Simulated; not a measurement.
Structures of equal composition on the (0001) surface of wurtzite GaN (Ga plane on top): 2x2 cell from a buckled start; relaxed from the ideal Ga-terminated 1x1. The slabs share one bottom face, and each structure is named by its start. These are constructed structures in small cells; real faces may alloy, dewet or reconstruct in larger ones, and not all known structures of the face are among them. Slabs of about 14 Å with all that they carry, Fermi-Dirac smearing of 0.025 eV. Both starts were run in 2x2 cells, and moments are per 2x2 cell. Bottom of the slabs: H caps on 3 of the 4 sites. Relaxed from the named starts with such symmetry as they have, on meshes of like density; energies extrapolated to zero smearing; no spin-orbit coupling, no U. Spin-polarised runs, if any, are marked in brackets, and their order is one that fits the cell; the others ran without spin. Where a second, spin-polarised start was run, the lower counts.

Host crystal: wurtzite GaN, with a band gap (PBE, scalar-relativistic without spin-orbit coupling).

Level of theory: r2SCAN, at the PBE geometry (plane waves to 500 eV, PAW).

Q: Rank these by energy per 1x1 cell (lowest first), as r2SCAN, at the PBE geometry gives it.

A: 2x2 cell from a buckled start (0.000 eV [spin, 1.0 μB a cell], no gap over 0.04 eV on the mesh), relaxed from the ideal Ga-terminated 1x1 (0.081 eV (like top atoms buckled by 0.7 Å) [spin, 0.9 μB a cell], no gap over 0.04 eV on the mesh)
